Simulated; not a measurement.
Band offset of AlP/AlAs (111) on AlP by the potential line-up, from a (111) superlattice of 4 double layers of AlP and 5 of AlAs (both in the zinc blende type), in-plane lattice that of AlP; the cell holds Al9P4As5. Offsets are the edge of AlAs less that of AlP.

Levels used, each named beside its values: PBE (plane waves to 420 eV, PAW); HSE06 (plane waves to 420 eV, PAW). Geometries and values that name no level are of the first. No spin–orbit coupling; PBE gaps are too small against experiment. Its k-point mesh 9×9×1, Fermi–Dirac width 0.01 eV. HSE06 ran on meshes of its own (6×6×2); its edges and gaps are taken over the mesh and over extra points off it, mostly where PBE has its edges.

```tsv
quantity (eV)	AlP	AlAs
valence edge over the bulk's mean potential (HSE06)	2.184	1.151
conduction edge over the same (HSE06)	4.502	2.890
```

In the superlattice the mean electrostatic potential energy in AlAs lies +1.763 eV against that in AlP (PBE).

### Question
Work out the offsets and the type of alignment.

### Answer
Valence: 1.151 − (2.184) + (+1.763) = +0.73 eV. Conduction: 2.890 − (4.502) + (+1.763) = +0.15 eV. The junction is type II (staggered).
